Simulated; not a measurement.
System: Cd vacancy in CdWO4 (P2/c) (charge state -2). These are PBE, PAW (plane waves to 420 eV) values and carry that method's errors.

Cell of 96 host sites held at the relaxed PBE lattice; the Γ point alone; Fermi-Dirac width 0.01 eV, spin-restricted; finite-size errors left in. No zero-point or tunnelling terms. Spin-orbit coupling is left out. The charge state is imposed; whether it is stable for some Fermi level was not computed. Forms of the defect that were not tried may lie lower.

Barriers: single points on a 2×2×2 k-point mesh shifted by half a step at the bands' geometries.

The step: a nearby Cd atom hops onto the vacant site. Atoms about the jump, Cartesian Å from the middle of the jump, before and after:

```tsv
atom	x0	y0	z0	x1	y1	z1
Cd1	0.01	-1.03	-1.16	-0.01	1.03	1.16
O2	-1.38	0.75	-0.65	-1.38	0.87	-0.57
O3	1.38	-0.87	0.57	1.38	-0.75	0.65
O4	-1.44	-0.87	1.98	-1.34	-0.82	1.99
O5	1.34	0.82	-1.99	1.44	0.87	-1.98
O6	1.55	2.48	0.24	1.54	2.44	0.27
O7	-1.54	-2.44	-0.27	-1.55	-2.48	-0.24
```

### Question
Where do these atoms stand at the saddle point, and how high is it?

### Answer

| atom | x | y | z |
|---|---|---|---|
| Cd1 | -0.01 | 0.00 | 0.01 |
| O2 | -1.65 | 0.92 | -0.69 |
| O3 | 1.64 | -0.92 | 0.70 |
| O4 | -1.31 | -0.83 | 1.91 |
| O5 | 1.30 | 0.83 | -1.91 |
| O6 | 1.48 | 2.42 | 0.25 |
| O7 | -1.50 | -2.42 | -0.24 |
It lies 0.91 eV above the start and 0.91 eV above the end. The saddle point's order was not checked, and it lies on a symmetry element of the cell, where a band can be held.
